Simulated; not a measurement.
Results of RPBE (PAW) for spinel CdAl₂O₄.

Numerical settings: plane-wave cutoff 520 eV, 8×8×8 k mesh, Fermi–Dirac smearing 0.01 eV, scalar-relativistic PAW data made under PBE.

Results at a series of volumes:

```
V (Å³/atom)  E − E_lowest (meV/atom)  P (GPa)
-----------  -----------------------  -------
10.668                          9.61     7.19
10.890                          2.31     3.40
11.112                          0.00    -0.01
11.334                          2.18    -3.08
11.557                          8.41    -5.85
```

What bulk modulus B0 and pressure derivative B′ does a third-order Birch–Murnaghan fit give?

V0 = 11.111 Å³/atom, B0 = 162 GPa, B′ = 4.3 (fit to the energies at full precision).

Note: the volume lies 7 % above that of the published cell.

Static lattice: no zero-point or thermal effects.

The result took about 8 core-minutes (a rough figure).
